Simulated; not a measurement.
The (110) surface of C54 TiSi2 in its 1x1 cell (cut with top plane 2 Si, bottom plane 2 Si), outermost plane spacing 0.68 Å in the ideal cut

These are PBE (plane waves to 420 eV, PAW) values and carry that method's errors.

Slab: 36 atoms, Si24Ti12, 11.7 Å thick at the start; k 8x5x1, smearing 0.1 eV, dipole-corrected; all atoms relaxed; symmetry of the start imposed; no spin, no spin-orbit, no U.

surface energy (mean of both faces): 2.19 J/m^2
surface energy before relaxation: 2.32 J/m²
work function of the top face: 4.09 eV
energy released by relaxation: 0.67 eV
cost: roughly 40 core-minutes
